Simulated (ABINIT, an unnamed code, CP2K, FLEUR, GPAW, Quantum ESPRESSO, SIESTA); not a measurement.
Code comparison for Mg2Zn (Cmcm, 6 atoms in the cell)

Self-consistent single point.

```
Mg2Zn
1.0
    1.59778    -7.40825     0.00000
    1.59778     7.40825     0.00000
    0.00000     0.00000     4.80010
Mg Zn
4 2
Direct
  0.44039   0.55961   0.25000
  0.55961   0.44039   0.75000
  0.76570   0.23430   0.25000
  0.23430   0.76570   0.75000
  0.10826   0.89174   0.25000
  0.89174   0.10826   0.75000
```

All programs got the same cell, k-point mesh and kind of occupations (in the unnamed code's words: kpoints.mp_grid.grid = 5 5 4; scf.occupations.method = gaussian; scf.occupations.width = 0.0037 Ry); potentials, basis and cutoffs are each program's usual ones.

```
code                                                                                                                                      model  pressure (GPa)  largest force (eV/Å)  k-points           cutoff
----------------  -----------------------------------------------------------------------------------------------------------------------------  --------------  --------------------  --------  ---------------
ABINIT                                                                                       PBEsol, PAW (JTH v2.0 PBE PAW, files made for PBE)           -0.11                 0.061        27           816 eV
SIESTA            GGA PBEsol, numerical atomic orbitals DZP, PseudoDojo PBEsol standard norm-conserving potentials (rewritten from UPF to PSML)           -0.72                 0.155        53      grid 350 Ry
CP2K                                                                 PBEsol, GPW, DZVP-MOLOPT-SR-GTH basis, GTH-PBE potentials (GTH_POTENTIALS)            2.19                 1.442        51     grid 1000 Ry
Quantum ESPRESSO                                                                           PBEsol, SSSP 1.1.2 efficiency (PBE) pseudopotentials           -0.30                 0.059        27            50 Ry
GPAW                                                                                      PBEsol, GPAW PAW datasets PBEsol (made by gpaw-setup)           -0.03                 0.065        27           800 eV
unnamed                                                                                                         PBEsol, PAW files made with PBE           -0.08                 0.061        27          default
FLEUR                                                                           PBEsol, all-electron FLAPW (FLEUR), scalar-relativistic valence               –                 0.064        27  Kmax 4.1 1/bohr
```

Size of the force on each atom (eV/Å): Sizes of forces hide their directions.

```tsv
code	Mg1	Mg2	Mg3	Mg4	Zn5	Zn6
ABINIT	0.020	0.020	0.013	0.013	0.061	0.061
SIESTA	0.100	0.100	0.100	0.100	0.155	0.155
CP2K	0.779	0.779	1.442	1.442	0.088	0.088
Quantum ESPRESSO	0.021	0.021	0.014	0.014	0.059	0.059
GPAW	0.019	0.019	0.007	0.007	0.065	0.065
unnamed code	0.019	0.019	0.010	0.010	0.061	0.061
FLEUR	0.019	0.019	0.008	0.008	0.064	0.064
```

A dash marks a value that a program does not give, or that is left out as unsure.

The spread over the programs that give each value: pressure within 2.91 GPa; largest force within 1.383 eV/Å.

The starting cell comes from a database of computed structures (which also holds hypothetical and non-ambient phases and stackings), without a prior relaxation at this level. On the unnamed code's run: Without a gap this mesh is coarse (it stands for a supercell whose shortest vector is 16 Å).

### Question
Why do the programs differ, and what cannot be compared?

### Answer
Differences of this kind can come from the potentials, where these differ, and from what each basis and cutoff leave unconverged. The valence holds different numbers of electrons (ABINIT 64, SIESTA 80, CP2K 64, Quantum ESPRESSO 48, GPAW 64, the unnamed code 64, FLEUR 64). The zero of total energies and Fermi levels follows the potentials and each program's conventions, so they are not compared here. SIESTA and CP2K use small atom-centred bases, whose incompleteness enters pressures, forces and empty levels differently from a plane-wave cutoff. FLEUR treats all electrons, but the usual bases taken here (sphere radii, linearisation, local orbitals, empty states) were not tested for convergence, so the values are no reference for the others. The unnamed code's pressure is given at a fixed set of plane waves, as the other plane-wave codes print theirs. The unnamed code's smearing width was typed in Ry to four decimals, so it matches the others to a few per cent. The programs reduce the same mesh by symmetry to different extents, which changes the work and not the result. In the pressure, CP2K (by 2.28) lies more than 1 GPa from the median of the plane-wave programs. In the force vectors, SIESTA (by 0.120) and CP2K (by 1.453) lie more than 0.08 eV/Å from the median of the plane-wave programs.

The shared mesh is coarse (it stands for a supercell whose shortest vector is 16 Å), so the values are not converged in it.

Left out of this page: Elk (not drawn, or without a comparable value).

Keys are those of the unnamed code.
